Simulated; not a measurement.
Si: stress against strain

Si (diamond, Fd-3m, 20.462 Å³/atom at rest, cube axes along x, y and z) under a strain ε along a cube axis (axis z), the other axes held. PBE in a plane-wave DFT program (PAW, default set), 420 eV, 10×10×10 Γ-centred mesh, Fermi-Dirac smearing 0.05 eV; ions are relaxed within the symmetry of each cell. Stress is positive for a compressed cell.

Here s stands for strain and y for stress zz.

| strain (%) | stress zz (GPa) |
|---|---|
| -1.50 | 2.32 |
| -1.00 | 1.54 |
| -0.50 | 0.76 |
| 0.00 | 0.00 |
| 0.50 | -0.76 |
| 1.00 | -1.52 |
| 1.50 | -2.26 |
| 3.00 | ? |

The 7 complete rows are fitted with a straight line, y against s. Means: s 0, y 0.011. About the means, the sum of products is -10.690 and the sum of squares of s is 7.0000; the slope is their ratio. Least squares gives y = 0.011 - 1.5271·s. Residuals (row less fit): 0.018, 0.002, -0.015, -0.011, -0.007, -0.004, 0.020; standard error 0.015 (degrees of freedom: 5). The slope gives the elastic constant C11 = 153 ± 0.6 GPa.

Predict the withheld y at s = 3.00 from the fit, and compare with the calculation.

y = 0.011 - 1.5271 × 3.0 = -4.570 GPa. The calculation gives -4.45 GPa, 0.120 GPa above the prediction (1.8 % of the range of y in the table). The row lies outside the fitted rows, so this is an extrapolation. From the scatter of the fitted rows alone, a prediction at this place has a standard error of 0.023 GPa, so the miss is 5.2 times that.

One order more, fitted to all 13 runs of the series, follows each within 0.01, so the miss is the next term of a smooth law. Rows are the converged runs of the series near zero and its far end; series whose fitted rows scatter by over a few per cent of the range, as at a crossing or softening among them, aren't shown in this form. Most that stay on the fit to the last digits aren't either.
